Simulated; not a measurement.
α-quartz-type GeO₂ (metastable phase) was calculated with PBEsol (plane waves, PAW).

Numerical settings: plane-wave cutoff 520 eV, 12×12×6 k mesh (along the axes of the cell as run), Fermi–Dirac smearing 0.01 eV, scalar-relativistic PAW data made under PBE.

Computed points:

```tsv
V (Å³/atom)	E − E_lowest (meV/atom)
13.092	2.61
13.365	0.63
13.638	0.00
13.910	0.60
14.183	2.33
```

Problem. Fit the third-order Birch–Murnaghan equation and give B0 and B′.

Solution. V0 = 13.637 Å³/atom, B0 = 36.2 GPa, B′ = 3.2 (fit to the energies at full precision).

Shape and atoms are relaxed at each volume.

Measured, for comparison: bulk modulus 42 GPa (room temperature, not corrected to a static lattice, from measured elastic constants; as tabulated in Sevik and Bulutay (2007), arXiv:cond-mat/0610176). Computed less measured: bulk modulus -14 % (against room or unstated temperature, where such soft solids are markedly softer).

The computed numbers hold no vibrational or temperature effects.

The program is a code for electronic structure.
